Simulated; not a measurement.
The reference is KTaO₃ in the cubic perovskite structure (space group Pm-3m, No. 221; a = 3.952 Å). Axes: x, y, z lie along the cube axes.

Computed with LDA, spin-orbit coupling left out.

For the base:

| Item | Value |
|---|---|
| Pressure | -0.01 GPa |

Modification: uniaxial strain ε_zz = +2.40 %, all other strain components held at zero; the atoms stay at their centrosymmetric sites (P4/mmm), where symmetry makes the forces zero, so a polar displacement along z is not allowed for.

Task: How does this affect the pressure and energy relative to the base?

Result: The pressure (mean of the normal stresses, compression positive) decreases by 4.69 GPa (-0.01 GPa → -4.70 GPa); the energy rises by 10 meV/atom.

No phonon test of stability was made.
